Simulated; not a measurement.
The (210) surface of zinc-blende CdSe in its 1x1 cell (cut with top plane Cd, bottom plane Cd), relaxed from an ideal cut (the real face may reconstruct), outermost plane spacing 0.69 Å in the ideal cut (one of several cuts of this face), with 1 Cd a cell over the bulk's ratio (in the relaxation Se ended outermost)

All values below come from PBE (plane waves to 420 eV, PAW).

Slab: 17 atoms, Cd9Se8, 11.1 Å thick at the start; k 5x4x1, smearing 0.025 eV, dipole-corrected; all atoms relaxed; no symmetry held; no spin (no spin-polarised run to compare, though such a face may carry moments), no spin-orbit, no U. The slab shows no gap over 0.04 eV on its mesh.

```json
{
  "work_function_of_the_top_face": "4.41 eV",
  "ionisation potential (bulk valence edge below the top vacuum level)": "5.56 eV",
  "energy_released_by_relaxation": "1.05 eV",
  "cost": "roughly 50 core-minutes"
}
```
